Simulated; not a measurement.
Consider this model of amorphous Ti$_{20}$O$_{37}$N$_{2}$.

```xyz
59
Lattice="9.2061 -0.1176 -0.0887 -0.1176 8.8571 0.0575 -0.0887 0.0575 9.1892" Properties=species:S:1:pos:R:3 pbc="T T T"
Ti     4.9222     8.2566     9.0788
Ti     3.2424     7.0850     6.7108
Ti     4.2331     0.7026     5.4544
Ti     0.9930     2.0691     0.4522
Ti     0.5642     5.6692     3.1483
Ti     0.3776     4.8038     6.9407
Ti     5.1174     4.0578     5.7333
Ti     5.4847     5.4420     8.4665
Ti     1.1544     0.5395     4.0087
Ti    -0.0052     7.8764     7.8707
Ti     1.7965     8.3556     1.3920
Ti     8.3884     3.4280     4.5541
Ti     3.9066     4.4706     2.6756
Ti     7.2136     2.0673     7.4750
Ti     7.6616     3.4009     1.3681
Ti     6.5412     7.0261     2.8252
Ti     4.1426     2.5874     8.2936
Ti     2.2325     5.3442     9.1704
Ti     5.1608     1.2779     2.0918
Ti     7.8947     0.1314     5.4207
O      3.6552     7.7292     5.1165
O      8.2578     2.2482     0.0338
O      6.8601     7.7460     4.4653
O      2.5090     2.0325     8.7207
O      3.9419     4.3073     9.0927
O      6.7130     4.0641     4.7466
O      1.3227     7.6986     3.1072
O      6.3415     1.3014     5.9673
O      2.4984     1.2492     4.8513
O      0.9246     4.0682     8.9400
O      2.1764     5.4294     7.2332
O      1.3289     6.9018     0.2203
O      4.8309     5.6641     6.5811
O      8.2278     6.3251     2.4981
O      5.4301     1.4179     9.0093
O      4.9340     0.8717     3.8027
O      8.6147     3.0066     6.5692
O      7.9750     0.2416     7.3630
O      6.0148     3.6326     7.5338
O      8.7314     1.4382     4.2572
O      4.0617     2.7573     2.0234
O      4.1111     8.7133     7.3515
O      3.5544     8.7389     1.2690
O      0.6285     0.3579     9.1486
O      3.8654     6.6659     8.8545
O      0.4547     5.0838     4.9801
O      6.7088     4.7094     0.6030
O      6.0536     8.3777     1.6714
O      3.8013     4.2215     4.4346
O      6.2501     7.1353     8.5548
O      2.2543     5.1624     2.0842
O      6.6779     2.2910     2.3360
O      4.0601     2.5407     6.4280
O      5.2098     5.7753     2.6451
O      8.5420     5.9870     7.4400
O      9.0121     3.7705     2.6310
O      1.3765     1.3159     2.1233
N      1.3804     7.8853     6.5592
N      0.3884     8.2947     5.7800
```

Calculation: PBE, scalar-relativistic without spin-orbit coupling (plane waves to 420 eV, PAW).

The cell was made by melting and quenching with the CHGNet potential and then relaxed with DFT. O and N atoms were pushed apart under 1.9 Å during the dynamics, to hinder bonds among them. The hot cell started wider than the set density and was brought back towards it in steps. It is the lowest in DFT energy of 2 quenches. It is a model cell: composition and starting density were chosen by hand, and all elements were melted together. No dispersion term was used. Its density started from a set value of 3.60 and ended at 3.50 g/cm³. The quench (nominally 570 K/ps over its main leg) was far faster than any real one, so the model tends to hold more defects than a real film. A cell of this size samples the disorder only roughly. Volume and shape were free in the relaxation. On a 2×2×2 Γ-centred mesh force components of up to 0.26 eV/Å stay, since the relaxation ran on the zone centre alone.

Bonds are counted up to Ti-Ti 3.12 Å, Ti-O 2.54 Å, Ti-N 2.54 Å, O-O 1.58 Å, O-N 1.64 Å, N-N 1.70 Å. Two cations that share two anions don't count as bonded, nor two that share one unless they lie closer than Ti-Ti 3.04 Å.

Question: Give the coordination numbers, mean bond lengths and angles.

Answer: 
```yaml
Mean coordination of Ti by anions: 5.25 (3 with 4, 9 with 5, 8 with 6)
Mean coordination of O: 2.70 (14 with 2, 20 with 3, 3 with 4)
Mean coordination of N: 3.50 (1 with 3, 1 with 4)
Mean Ti-O bond: 1.961 Å (spread 0.135 Å, 100 counted)
Mean Ti-N bond: 2.050 Å (spread 0.094 Å, 5 counted)
Mean N-N bond: 1.326 Å (spread 0.000 Å, 1 counted)
Bond angle at Ti: mean 105.0°, spread 26.1°
Bond angle at O: mean 118.6°, spread 21.8°
Bond angle at N: mean 113.4°, spread 32.7°
```

Question: List the pairs of like atoms that count as bonded by the rules above.

Answer: N58-N59 (1.33 Å).

Question: What Bader charges do the atoms carry, from a run on the zone centre alone?

Answer: Means (range): Ti +2.17 e (+2.04 to +2.24), O -1.13 e (-1.23 to -0.99), N -0.79 e (-0.84 to -0.73).
| atom | charge (e) |
|---|---|
| Ti1 | +2.22 |
| Ti2 | +2.14 |
| Ti3 | +2.24 |
| Ti4 | +2.18 |
| Ti5 | +2.12 |
| Ti6 | +2.11 |
| Ti7 | +2.22 |
| Ti8 | +2.22 |
| Ti9 | +2.11 |
| Ti10 | +2.10 |
| Ti11 | +2.17 |
| Ti12 | +2.04 |
| Ti13 | +2.19 |
| Ti14 | +2.20 |
| Ti15 | +2.14 |
| Ti16 | +2.20 |
| Ti17 | +2.19 |
| Ti18 | +2.22 |
| Ti19 | +2.23 |
| Ti20 | +2.08 |
| O21 | -0.99 |
| O22 | -1.17 |
| O23 | -1.09 |
| O24 | -1.05 |
| O25 | -1.17 |
| O26 | -1.09 |
| O27 | -1.19 |
| O28 | -1.15 |
| O29 | -1.00 |
| O30 | -1.17 |
| O31 | -1.17 |
| O32 | -1.17 |
| O33 | -1.13 |
| O34 | -1.09 |
| O35 | -1.22 |
| O36 | -1.01 |
| O37 | -1.20 |
| O38 | -1.13 |
| O39 | -1.23 |
| O40 | -1.19 |
| O41 | -1.09 |
| O42 | -1.17 |
| O43 | -1.14 |
| O44 | -1.11 |
| O45 | -1.19 |
| O46 | -1.19 |
| O47 | -1.08 |
| O48 | -1.16 |
| O49 | -1.05 |
| O50 | -1.02 |
| O51 | -1.22 |
| O52 | -1.06 |
| O53 | -1.13 |
| O54 | -1.12 |
| O55 | -1.05 |
| O56 | -1.20 |
| O57 | -1.15 |
| N58 | -0.73 |
| N59 | -0.84 |
